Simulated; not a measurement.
Response to strain in SiC

The parent structure is SiC in the zinc blende structure (space group F-43m, No. 216; a = 4.380 Å).

Strains are applied to the cell and any free atomic positions relax.

Level of theory: PBE, PAW, 420 eV (no spin-orbit coupling).

Notes on the quantities. hole mass: degenerate bands, along [100]; energy relative to the base: free energy F.

```json
[
 {"variant": "base", "width of the top valence band": "4.63 eV", "hole mass": "0.36, 0.59, 0.59 mₑ (at Γ)", "energy relative to the base": "0 meV/atom", "band gap": "1.37 eV"},
 {"variant": "isotropic strain −2.50 %", "width of the top valence band": "4.92 eV", "energy relative to the base": "+42 meV/atom", "band gap": "1.30 eV"},
 {"variant": "isotropic strain −2.00 %", "width of the top valence band": "4.86 eV", "hole mass": "0.39, 0.60, 0.60 mₑ (at Γ)", "energy relative to the base": "+27 meV/atom", "band gap": "1.32 eV"},
 {"variant": "isotropic strain −0.50 %", "width of the top valence band": "4.68 eV", "hole mass": "0.37, 0.59, 0.59 mₑ (at Γ)", "energy relative to the base": "+1.6 meV/atom", "band gap": "1.36 eV"},
 {"variant": "isotropic strain +0.50 %", "width of the top valence band": "4.57 eV", "hole mass": "0.35, 0.59, 0.59 mₑ (at Γ)", "energy relative to the base": "+1.6 meV/atom", "band gap": "1.39 eV"},
 {"variant": "isotropic strain +1.00 %", "width of the top valence band": "4.51 eV", "hole mass": "0.34, 0.59, 0.59 mₑ (at Γ)", "energy relative to the base": "+6.1 meV/atom", "band gap": "1.40 eV"},
 {"variant": "isotropic strain +1.50 %", "width of the top valence band": "4.46 eV", "hole mass": "0.34, 0.59, 0.59 mₑ (at Γ)", "energy relative to the base": "+14 meV/atom", "band gap": "1.41 eV"},
 {"variant": "isotropic strain +2.00 %", "width of the top valence band": "4.40 eV", "hole mass": "0.33, 0.59, 0.59 mₑ (at Γ)", "energy relative to the base": "+24 meV/atom", "band gap": "1.42 eV"},
 {"variant": "isotropic strain +2.50 %", "width of the top valence band": "4.35 eV", "hole mass": "0.32, 0.59, 0.59 mₑ (at Γ)", "energy relative to the base": "+36 meV/atom", "band gap": "1.44 eV"},
 {"variant": "isotropic strain +3.00 %", "width of the top valence band": "4.29 eV", "hole mass": "0.31, 0.59, 0.59 mₑ (at Γ)", "energy relative to the base": "+52 meV/atom", "band gap": "1.45 eV"}
]
```

Masses are band curvatures over ±0.01 Å⁻¹ around the edge. No phonon test of stability was made.
